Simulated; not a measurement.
Base system: ZnInGaO$_{4}$ (space group R3m, No. 160).

```
CELL_PARAMETERS angstrom
      1.67799     0.96879     8.70467
     -1.67799     0.96879     8.70467
      0.00000    -1.93758     8.70467
ATOMIC_POSITIONS crystal
  In 0.99692 0.99692 0.99692
  Ga 0.21295 0.21295 0.21295
  Zn 0.78119 0.78119 0.78119
  O  0.13648 0.13648 0.13648
  O  0.87897 0.87897 0.87897
  O  0.28877 0.28877 0.28877
  O  0.70472 0.70472 0.70472
```

Cartesian axes are those of the cell as printed.

Now apply this change: a pure shear with ε_xz = ε_zx = 0.0056; the atoms relax in the strained cell.

Level of theory: PBE, PAW, cutoff 420 eV, without spin-orbit coupling, earlier PAW set.

Question: Give the band edges at the high-symmetry points of the new zone, measured from its valence-band maximum.

Answer: 
```
point  valence edge (eV)  conduction edge (eV)
-----  -----------------  --------------------
Γ                   0.00                  1.11
X                   0.00                  2.50
Y                  -0.27                  5.15
Z                  -0.26                  5.17
R                  -0.26                  5.18
T                  -0.42                  5.28
U                  -0.42                  5.27
V                  -0.42                  5.26
```

The gap is 1.11 eV, direct at Γ.

Whether these cells are dynamically stable was not tested. Labels are those of the standard path for the cell's own space group.
